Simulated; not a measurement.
Starting geometry of a relaxation of a model of amorphous Si$_{30}$C$_{18}$N$_{16}$, as a machine-learned potential (CHGNet) left it. It is a model cell: composition and starting density were chosen by hand, and all elements were melted together.

```
CELL_PARAMETERS angstrom
      9.41440     0.00000     0.00000
      0.00000     9.41440     0.00000
      0.00000     0.00000     9.41440
ATOMIC_POSITIONS crystal
  Si 0.60664 0.39452 0.41862
  Si 0.13775 0.75060 0.53693
  Si 0.43249 0.29474 0.81019
  Si 0.83321 0.68397 0.67189
  Si 0.36327 0.19228 0.46929
  Si 0.50478 0.62076 0.76932
  Si 0.14978 0.66467 0.21999
  Si 0.46940 0.60174 0.10757
  Si 0.77757 0.02145 0.11754
  Si 0.96820 0.24175 0.91628
  Si 0.97849 0.16163 0.35885
  Si 0.32863 0.53828 0.36995
  Si 0.04526 0.52855 0.76479
  Si 0.97063 0.81604 0.94466
  Si 0.60314 0.39251 0.08784
  Si 0.43894 0.88653 0.92463
  Si 0.88930 0.00684 0.64752
  Si 0.23046 0.40816 0.02040
  Si 0.28182 0.83518 0.73062
  Si 0.67992 0.13325 0.84900
  Si 0.59999 0.71421 0.41275
  Si 0.70104 0.68916 0.08742
  Si 0.85239 0.27198 0.60696
  Si 0.16751 0.14144 0.00756
  Si 0.75064 0.44711 0.86008
  Si 0.55689 0.02449 0.64445
  Si 0.42057 0.11082 0.11000
  Si 0.92676 0.42572 0.16837
  Si 0.94465 0.85698 0.23081
  Si 0.90184 0.56773 0.43108
  C  0.45752 0.18666 0.28988
  C  0.91510 0.36857 0.77386
  C  0.00975 0.60980 0.58744
  C  0.56271 0.29175 0.26007
  C  0.81120 0.38267 0.44081
  C  0.29495 0.54064 0.16305
  C  0.84990 0.08326 0.93752
  C  0.44837 0.76889 0.64660
  C  0.93043 0.98071 0.84196
  C  0.06164 0.31311 0.07569
  C  0.77209 0.50112 0.05973
  C  0.20122 0.95617 0.09171
  C  0.60975 0.30844 0.89831
  C  0.22888 0.49752 0.83795
  C  0.36034 0.47896 0.77285
  C  0.52700 0.85169 0.54728
  C  0.10684 0.83051 0.10380
  C  0.33551 0.23512 0.97839
  N  0.56343 0.99239 0.83673
  N  0.68520 0.57676 0.74439
  N  0.23334 0.70083 0.38434
  N  0.81852 0.82865 0.07914
  N  0.35166 0.93911 0.08652
  N  0.88197 0.31405 0.31613
  N  0.44087 0.17714 0.63975
  N  0.57974 0.71604 0.22322
  N  0.94401 0.66610 0.84502
  N  0.50519 0.54888 0.43294
  N  0.97044 0.14505 0.54409
  N  0.77191 0.69053 0.47607
  N  0.72703 0.12025 0.66014
  N  0.52066 0.70729 0.95646
  N  0.98921 0.57585 0.26291
  N  0.90552 0.03303 0.25221
```

Computed with PBE, scalar-relativistic without spin-orbit coupling (plane waves to 420 eV, PAW). Sampling: the zone centre alone; Fermi-Dirac width 0.02 eV; no spin polarisation. The cell may change its volume, not its shape.

Bonds are counted up to Si-Si 2.60 Å, Si-C 2.19 Å, Si-N 2.20 Å, C-C 1.78 Å, C-N 1.76 Å, N-N 1.70 Å. Two cations that share two anions don't count as bonded, nor two that share one unless they lie closer than Si-Si 2.38 Å, Si-C 2.00 Å, C-C 1.63 Å.

### Question
What does the relaxation do?

### Answer
The energy falls by 106 meV/atom in 23 steps, and the largest force component goes from 2.98 to 0.021 eV/Å. Self-consistency was reached. The volume changes by -5.5 %, to 788.8 Å³ (the energy change holds a step of up to some meV/atom where a fresh plane-wave basis is taken at the new cell). Stress components of up to 3.8 GPa stay. Mean coordination at one set of cut-offs (metal atoms count anions alone where O, N, F or Cl are present): Si 3.77 to 3.73, C 3.56 to 3.50, N 3.19 to 3.19. A later run seeded with moments kept them and lay lower, so this end isn't the lowest state found.

### Question
Which 12 atoms move most, and how (Å, apart from the cell's own change and a common shift)?

### Answer

```
atom     dx     dy     dz
----  -----  -----  -----
Si24   0.06  -0.58  -0.72
C44    0.15   0.68  -0.55
Si18   0.07  -0.45   0.49
Si5   -0.40   0.41  -0.17
Si19  -0.20  -0.50   0.09
Si29   0.13  -0.05   0.37
C40   -0.09   0.35  -0.11
Si4    0.08   0.35  -0.14
Si2   -0.20   0.23  -0.20
Si12   0.02  -0.22   0.26
N60    0.03   0.22  -0.21
N55   -0.18   0.17  -0.17
```
